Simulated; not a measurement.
Input:

Host crystal: rock-salt MgO, with a band gap (PBE, scalar-relativistic without spin-orbit coupling).

End structure of Al on the 1x1 (100) surface of rock-salt MgO (cut with top plane Mg + O), one in a 2x2 cell, started at the site 'top O':

```xyz
33
Lattice="6.0155 0.0000 0.0000 0.0000 6.0155 0.0000 0.0000 0.0000 25.5000" Properties=species:S:1:pos:R:3 pbc="T T T"
Mg     1.5039     1.5039     9.5840
Mg     1.5039     4.5116     9.5840
Mg     4.5116     1.5039     9.5840
Mg     4.5116     4.5116     9.5840
O      0.0000     0.0000     9.5346
O      0.0000     3.0078     9.5346
O      3.0078     0.0000     9.5346
O      3.0078     3.0078     9.5346
Mg     0.0000     0.0000    11.6812
Mg     0.0000     3.0078    11.6812
Mg     3.0078     0.0000    11.6812
Mg     3.0078     3.0078    11.6812
O      1.5039     1.5039    11.6908
O      1.5039     4.5116    11.6908
O      4.5116     1.5039    11.6908
O      4.5116     4.5116    11.6908
Mg     1.5039     1.5039    13.7886
Mg     1.5039     4.5116    13.8275
Mg     4.5116     1.5039    13.8275
Mg     4.5116     4.5116    13.8077
O      0.0114     0.0114    13.8160
O      0.0114     2.9963    13.8160
O      2.9963     0.0114    13.8160
O      2.9963     2.9963    13.8160
Mg    -0.0453    -0.0453    15.9554
Mg    -0.0453     3.0530    15.9554
Mg     3.0530    -0.0453    15.9554
Mg     3.0530     3.0530    15.9554
O      1.5039     1.5039    16.1364
O      1.5039     4.5116    15.9080
O      4.5116     1.5039    15.9080
O      4.5116     4.5116    15.9158
Al     1.5039     1.5039    18.0872
```

Model: 33-atom slab, 6.4 Å thick at the start under the adsorbate (thin: gaps and levels are the slab's own), 3x3x1 mesh, Fermi-Dirac 0.01 eV, dipole correction, 16 atoms held, the rest relaxed; start symmetry kept, larger cells not searched; spin-polarised, ending with about 1.0 μB a cell, a value that depends on the mesh; orders that need a larger cell were not tried, no spin-orbit, no U, no dispersion correction. The slab has partly filled levels near the Fermi level on its mesh, so no clear gap is shown. At the end it is bonded to O. In PBE it is, or lies within 0.03 eV of, the lowest of the starts that converged.

A negative adsorption energy means that the adsorbate is more stable on the surface than in its reference.

### Question
Predict the work function of the top face from PBE run with an electronic-structure code.

### Answer
3.70 eV

### Question
Give the adsorption energy against an atom of fcc Al at the level PBE.

### Answer
2.35 eV

### Question
Give the change of the step from the bottom to the top vacuum level, against the clean slab at the level PBE.

### Answer
1.96 eV
